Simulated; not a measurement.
Start from a 16-atom supercell of NbN in the rock salt structure (space group Fm-3m, No. 225; a = 4.4213 Å) at its relaxed geometry.

(Cell as relaxed with PBE.)

Levels (PAW): PBE (420 eV, scalar-relativistic without spin-orbit coupling); r2SCAN (500 eV, scalar-relativistic without spin-orbit coupling).

Each level relaxes its own structure.

One thing is altered: one N atom is removed, atoms relaxed at fixed cell, starting from a slightly rattled geometry.

| quantity | PBE | r2SCAN |
|---|---|---|
| largest displacement of a host atom from its site in the perfect cell | 0.19 Å | (withheld) |
| pressure | -4.1 GPa | (withheld) |

Task: Predict the r2SCAN column.

Result: 
- largest displacement of a host atom from its site in the perfect cell, r2SCAN: 0.14 Å
- pressure, r2SCAN: -4.2 GPa

PBE's largest displacement of a host atom from its site in the perfect cell lies 0.05 Å above r2SCAN's. Neither level is exact; r2SCAN is the comparison here, not a measurement.

The cell is small, so the values are those of an ordered compound at a high defect concentration; dilute-limit values will differ. All final runs are without spin polarisation.
